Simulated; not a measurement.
Take PbSe in the rock salt structure (space group Fm-3m, No. 225; a = 6.178 Å) as the base. Axes: x, y, z lie along the cube axes.

Computed with an electronic-structure code, r2SCAN, PAW, cutoff 500 eV, no spin-orbit coupling.

For the base:

The pressure is -0.01 GPa. The shortest interatomic distance is 3.089 Å and the band gap is 0.67 eV.

Now apply this change: the cell is compressed by 1.50 % along z with no lateral relaxation, atoms relaxed at fixed cell.

### Question
Predict the new pressure.

### Answer
The pressure (mean of the normal stresses, compression positive) grows by 0.84 GPa (-0.01 GPa → 0.83 GPa).

### Question
Estimate the effect on the band gap.

### Answer
The band gap shrinks by 0.06 eV (0.67 eV → 0.61 eV).

With Pb present, leaving out spin-orbit coupling can change the band edges. The compressed cell carries an imposed strain. Stability against distortions was not tested.
